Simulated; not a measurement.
Functionals compared on H on the 1x1 (001) surface of tetragonal WSi2 (cut with top plane Si), one in a 2x2 cell, started at the site 'top Si', in the program (plane waves, PAW). The structure was relaxed with PBE; the other rows are single points on it, each with its references at the same level. Cutoff 420 eV.

Model: 25-atom slab, 6.4 Å thick at the start under the adsorbate (thin: gaps and levels are the slab's own), 5x5x1 mesh, Fermi-Dirac 0.1 eV, dipole correction, 12 atoms held, the rest relaxed; symmetry of the start imposed; no spin, no spin-orbit, no U, no dispersion correction. At the end it is bonded to Si. In PBE it is, or lies within 0.03 eV of, the lowest of the starts that converged. These notes are the PBE run's. Adsorption energies are against ½ H2(g). A negative adsorption energy means that the adsorbate is more stable on the surface than in its reference.

```
functional  adsorption energy (eV)  work function of the top face (eV)  change of the work function (eV)   rough cost of the single point
----------  ----------------------  ----------------------------------  --------------------------------  -------------------------------
PBE                          -0.58                                4.51                              0.03                                –
RPBE                    (withheld)                          (withheld)                        (withheld)  around 100 core-seconds (rough)
```

**Question.** What belongs in the gaps?

**Answer.** 
- RPBE, adsorption energy (eV): -0.53
- RPBE, work function of the top face (eV): 4.45
- RPBE, change of the work function (eV): 0.03

The program is a quantum-chemistry and plane-wave code.
